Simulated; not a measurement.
Band-edge transport in semiconductors and insulators: BN (P6_3/mmc) under several functionals (unnamed code without spin-orbit coupling). This is layered BN in a stacking with boron above boron and nitrogen above ring centres, not ordinary h-BN, which has boron above nitrogen and the same space group. The PBE cell:

```cif
data_B2N2
_chemical_formula_sum 'B2 N2'
_space_group_name_H-M_alt 'P63/mmc'
_space_group_IT_number 194
_space_group_name_Hall '-P 6c 2c'
_cell_length_a 2.50566
_cell_length_b 2.50566
_cell_length_c 6.66189
_cell_angle_alpha 90.000
_cell_angle_beta 90.000
_cell_angle_gamma 120.000
loop_
_atom_site_label
_atom_site_type_symbol
_atom_site_symmetry_multiplicity
_atom_site_Wyckoff_symbol
_atom_site_fract_x
_atom_site_fract_y
_atom_site_fract_z
_atom_site_occupancy
B1 B 2 b 0.00000 0.00000 0.25000 1
N1 N 2 d 0.66667 0.33333 0.25000 1
```

| Functional | cell relaxed with | volume (Å³/atom) | band gap | electron conductivity mass | hole conductivity mass | Seebeck coefficient, n-type 1e19 cm⁻³ |
|---|---|---|---|---|---|---|
| PBE | PBE+d3bj | 9.06 | 3.62 eV | 0.58 mₑ | 1.25 mₑ | -288 μV/K |
| PBEsol | PBEsol+d3bj | 8.73 | 3.39 eV | 0.51 mₑ | 1.20 mₑ | -274 μV/K |
| r2SCAN | PBEsol+d3bj | 8.73 | … | … | … | … |

Problem. Given the cheaper levels, estimate the r2SCAN row.

Solution. 
- r2SCAN, band gap: 4.03 eV
- r2SCAN, electron conductivity mass: 0.54 mₑ
- r2SCAN, hole conductivity mass: 1.27 mₑ
- r2SCAN, Seebeck coefficient, n-type 1e19 cm⁻³: -278 μV/K

For the band gap, PBE gives 3.62 eV and r2SCAN 4.03 eV: PBE lies 10 % below.

The PBE and r2SCAN rows stand on cells whose volumes differ by 3.8 %, so the difference holds the effect of the cell as well as that of the functional.

Masses are for dilute carriers at 300 K, harmonic means over directions unless an axis is named. Seebeck coefficients are for the stated density at 300 K, with one relaxation time for all states and whether or not that doping can be reached. Spin-orbit coupling is left out.

PBEsol with a dispersion correction tends to overbind, so the cell can be several per cent short, in bad cases over ten, which usually narrows a gap: BN (P6_3/mmc).
